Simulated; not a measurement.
## CsPbBr3 with two functionals, pressure 4.2 GPa

The reference is CsPbBr3 in the cubic perovskite structure (space group Pm-3m, No. 221; a = 6.003 Å).

(Cell as relaxed with PBE.)

Levels (PAW): PBE (420 eV, no spin-orbit coupling); r2SCAN (500 eV, scalar-relativistic without spin-orbit coupling).

Each level relaxes its own structure.

| base | PBE | r2SCAN |
|---|---|---|
| volume per atom | 43.26 Å³ | 41.87 Å³ |
| lattice parameter a | 6.003 Å | 5.938 Å |
| band gap | 1.78 eV | 2.03 eV |

One thing is altered: cell and atoms relaxed at a pressure of 4.2 GPa.

| quantity | PBE | r2SCAN |
|---|---|---|
| gap character | direct at R | direct at R |
| shift of the gap caused by the change | -0.67 eV | -0.70 eV |
| band gap | 1.11 eV | 1.34 eV |

PBE's shift of the gap caused by the change lies 0.023 eV above r2SCAN's; PBE's band gap lies 0.23 eV below r2SCAN's; the two agree on the gap character. Neither level is exact; r2SCAN is the comparison here, not a measurement.

With Pb present, leaving out spin-orbit coupling can change the band edges. Load acts through the strain it causes; cell and atoms are relaxed under it. Whether these cells are dynamically stable was not tested. Many cubic perovskites are stable only at high temperature; tilts and polar distortions were not tested. This is not the structure that CsPbBr3 has at room temperature and ambient pressure.
